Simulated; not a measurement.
**Response to strain in TiAl**

The parent structure is TiAl (space group P4/mmm, No. 123; a = 2.824 Å, c = 4.075 Å; relaxed with 0.1 eV smearing). Axes: x, y, z lie along a, b, c of the conventional cell.

Strains are applied to the cell and any free atomic positions relax; under biaxial strain the out-of-plane vector relaxes too.

Computed with plane-wave PAW DFT at the PBE level (unnamed code 420 eV), scalar-relativistic without spin-orbit coupling, earlier PAW set.

Notes on the quantities. energy relative to the base: free energy F.

```json
[
 {"change": "base", "energy relative to the base": "0 meV/atom", "shortest interatomic distance": "5.336 bohr"},
 {"change": "biaxial strain +3.36 %, plane normal [001], relaxed out of plane", "energy relative to the base": "–", "shortest interatomic distance": "5.379 bohr"},
 {"change": "isotropic strain −1.89 %", "energy relative to the base": "+19 meV/atom", "shortest interatomic distance": "5.235 bohr"},
 {"change": "isotropic strain −0.36 %", "energy relative to the base": "+0.7 meV/atom", "shortest interatomic distance": "5.317 bohr"},
 {"change": "uniaxial strain ε_yy = +0.75 %", "energy relative to the base": "+0.6 meV/atom", "shortest interatomic distance": "5.336 bohr"},
 {"change": "tensor shear ε_yz = +2.52 %", "energy relative to the base": "…", "shortest interatomic distance": "…"}
]
```

What belongs in the blanks?


- tensor shear ε_yz = +2.52 %, energy relative to the base: +14 meV/atom
- tensor shear ε_yz = +2.52 %, shortest interatomic distance: 5.295 bohr

Stability against distortions was not tested. All final runs are without spin polarisation.
